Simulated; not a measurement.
Start from AlSb in the zinc blende structure (space group F-43m, No. 216).

```xyz
2
Lattice="0.0000 3.0786 3.0786 3.0786 0.0000 3.0786 3.0786 3.0786 0.0000" Properties=species:S:1:pos:R:3 pbc="T T T"
Sb     4.6179     4.6179     4.6179
Al     0.0000     0.0000     0.0000
```

Cartesian axes are those of the cell as printed.

Levels (PAW, earlier PAW set): PBEsol (420 eV, no spin-orbit coupling); r2SCAN (500 eV, without spin-orbit coupling).

Its gap is 1.14 eV with PBEsol and 1.49 eV with r2SCAN.

Perturbation: uniaxial stress, 2 GPa compression along z; all other stress components relax to zero.

With PBEsol the gap becomes 0.72 eV.

If the r2SCAN correction stayed the same, what would the r2SCAN gap be, and what does the r2SCAN run give?

A rigid correction of +0.35 eV gives 1.07 eV. The r2SCAN run gives 1.04 eV, so the two effects roughly add.

Single points use the geometry relaxed with PBEsol. Spin-orbit coupling, missing from the scalar runs, can matter with Sb. Load acts through the strain it causes; cell and atoms are relaxed under it. Stability under load was not tested beyond the relaxation.
